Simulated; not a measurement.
Consider BeS in the zinc blende structure (space group F-43m, No. 216; a = 4.838 Å).

Levels (PAW): PBEsol (420 eV, no spin-orbit coupling); HSE06 (420 eV, no SOC).

Its gap is 2.91 eV with PBEsol and 4.04 eV with HSE06.

The change: every S is replaced by Te, then cell and atoms are relaxed.

With PBEsol the gap becomes 1.84 eV.

### Question
If the HSE06 correction stayed the same, what would the HSE06 gap be, and what does the HSE06 run give?

### Answer
A rigid correction of +1.13 eV gives 2.97 eV. The HSE06 run gives 2.62 eV, so the correction itself changes by -0.35 eV.

Single points use the geometry relaxed with PBEsol. The hybrid gap comes from the SCF mesh plus the semilocal run's edge points and a few special points and is an upper bound. Spin-orbit coupling, missing from the scalar runs, can matter with Te. No phonon test of stability was made.
